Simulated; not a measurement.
A junction of AlN and GaN (zinc blende or diamond type) with the (001) plane, the lattice of GaN, an extra in-plane strain of -3 %, plain interfaces has a valence offset of +0.96 eV and a conduction offset of -0.68 eV (GaN less AlN; cell of 6/6 layers).

Plane-wave PAW runs of the program at 420 eV without spin–orbit coupling: superlattices relaxed at PBE give the line-up of the potential, and HSE06 the edges of the strained bulks, on coarser meshes and at the points of PBE's edges. Conduction edges are the lowest valleys, and lattices are PBE's, which mostly lie over measured ones. Materials are held in the type named, stable or not, and perovskites are cubic and untilted by symmetry.

The pair is picked from cases where an offset moves by 0.05 eV or more; larger jumps than 0.2 eV per 1 % of strain, or 0.6 eV, are left out as doubtful line-ups.

**Question.** How do they change on going to an extra in-plane strain of 0 %, all else kept?

**Answer.** The valence offset moves by -0.35 eV to +0.61 eV, and the conduction offset moves by -0.12 eV to -0.80 eV.
